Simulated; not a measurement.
Defect calculation: H interstitial in zinc-blende AlP

All values below come from PBE, PAW (plane waves to 420 eV). The supercell holds 64 host sites (2×2×2 repeats of the unit cell), with a 2×2×2 shifted k-point sampling for the final energies. Site at the start: void with 4P nearest. Charged cells carry a point-charge image correction with potential alignment at far atoms. Dielectric constants: PBE linear response of the host. Host gap at this level: 1.63 eV. These values are not converged in cell size to better than tenths of an eV. PBE underestimates the host's gap, which shifts levels and can delocalise carriers. Spin–orbit coupling is left out. Each state is the lowest found from its start.

Formation energies E_f are given with the Fermi level at the valence-band maximum. Chemical conditions: Al-rich (Δμ(H) = -0.003 eV, bounded by AlH3 (R-3c); only phases computed here count, gases as isolated molecules at 0 K). Reference phases: H: H2 molecule in a box.

The name describes the start; the neighbours show where the added atom ended.

```
charge         moment (μB)  largest move off a lattice site (Å)  neighbours of the added atom at the end (Å)  image correction with alignment (eV)  E_f, Al-rich (eV)
------  ------------------  -----------------------------------  -------------------------------------------  ------------------------------------  -----------------
+1      not spin-polarised                                 0.57                              P 1.44, Al 1.89                                  0.18               0.46
0†                     1.0                                 0.95                              P 1.43, Al 2.18                                  0.00               1.95
−1*     not spin-polarised                                 1.21                              P 1.43, Al 2.42                                     –                  –
```

* At this level the carrier isn't localised at the defect: at charge −1 electrons occupy the conduction band. Such a state is shallow or no state of the defect, and this cell gives it no level.

† Not settled in this cell, so no level is given: charge 0: carriers not clearly localised.

Each charge was relaxed from this one start only. Hydrogen in the void with 4Al nearest isn't covered here and may lie lower, above all at charge −1, so these rows don't rule out a localised negative state.

Flagged in the runs: a strain field that reaches the edge of the cell.
